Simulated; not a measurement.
```
Li3NaNb4O12
1.0
    3.93390     3.94750     0.20033
   -3.73733     3.74994     0.00292
    0.19477     0.20180     7.71358
Li Na Nb O
3 1 4 12
Cartesian
 -0.28338  -0.33954  -0.33755
 -0.21533  -0.24097   3.51537
 -0.21536   3.53280  -0.23843
  0.02185   3.77973   3.75326
  1.98121   1.98180   1.94043
  2.05998   2.04486   5.85833
 -1.84019   1.91203   1.82829
 -1.78376   1.93516   5.72209
  2.55220   1.68699   0.16827
  1.87414   2.52250   4.04582
 -2.17238   2.42102   0.05874
 -1.26243   1.63423   3.94191
 -2.06172   3.96428   2.49028
 -1.16499   4.00035   5.65193
  2.57097   4.05910   1.76911
  1.82319   4.10371   6.48029
  0.19256   2.53853   1.63433
  0.26259   1.74821   6.37234
  0.29109   5.66766   2.54822
  0.37507   6.45305   5.63196
```

The numbers are results of PBE (plane waves to 420 eV, PAW), not measurements. Scalar-relativistic, without spin–orbit coupling; the runs are not spin-polarised; PBE gaps are too small against experiment. Its k-point mesh 4×4×3, Fermi–Dirac width 0.01 eV.

**Question.** Give the composition and order of this alloy cell, and its volume, bond lengths and gap.

**Answer.** A 20-atom cell of (Na,Li)NbO3 started in the perovskite structure, site fractions Na 0.250, Li 0.750, short-range order -0.33 among the nearest mixed sites of the first mixed sublattice (0 is random, a negative value favours unlike neighbours), space group P1 at the end, its cell sheared by up to 3° against the end member's.
```
Item                                                                                              Value
---------------------------------------------------------  --------------------------------------------
volume per atom                                                                                11.36 Å³
Nb–O bonds (within 1.22 times the sum of covalent radii)   2.023 Å on average, from 1.871 to 2.209 (24)
Li–Nb bonds (within 1.22 times the sum of covalent radii)  3.260 Å on average, from 3.024 to 3.499 (21)
Li–O bonds (within 1.22 times the sum of covalent radii)   2.210 Å on average, from 2.127 to 2.319 (18)
Na–Nb bonds (within 1.22 times the sum of covalent radii)   3.351 Å on average, from 3.201 to 3.696 (8)
PBE gap over the mesh and listed points off it                                                  3.40 eV
```
